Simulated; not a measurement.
# Energy of InP (space group No. 154) less that of zinc-blende InP, by level of theory

The cell in space group No. 154 is a hypothetical one of the cinnabar type. No measured value is used here.

Problem. Put these levels in order of the energy of InP (space group No. 154) less that of zinc-blende InP that they give for InP, smallest first: PBE, PBE-D3(BJ), PBEsol.

Solution. PBE-D3(BJ) (135 meV/atom), PBEsol (144 meV/atom), PBE (175 meV/atom)

Each level is taken at its own relaxed cell. The program's density-functional and Hartree–Fock values are scalar-relativistic unless marked +SOC, with PAW data made under PBE.
